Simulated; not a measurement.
The reference is CaSe in the rock salt structure (space group Fm-3m, No. 225).

```
CELL_PARAMETERS angstrom
      0.00000     2.93425     2.93425
      2.93425     0.00000     2.93425
      2.93425     2.93425     0.00000
ATOMIC_POSITIONS crystal
  Ca 0.00000 0.00000 0.00000
  Se 0.50000 0.50000 0.50000
```

Cartesian axes are those of the cell as printed.

Calculations: PBEsol (PAW, scalar-relativistic without spin-orbit coupling).

For the base:

- Valley order = X along ⟨100⟩ 1.88 eV; Γ 3.31 eV

One thing is altered: tensile biaxial strain of 1.25 % in the plane normal to [111], as in epitaxy on a mismatched substrate; the out-of-plane cell vector and the atoms relax.

Question: Estimate the effect on the valley order.

Answer: The valley order (the lowest conduction-band minima on the path, energy above the VBM, named in the base's zone) becomes X along [001] 1.83 eV; Γ 3.13 eV (base: X along ⟨100⟩ 1.88 eV; Γ 3.31 eV).

Question: What happens to the ratio −ε⊥/ε∥?

Answer: The ratio −ε⊥/ε∥ amounts to 0.77.

The levels and masses belong to the bands next to the band gap. No phonon test of stability was made.
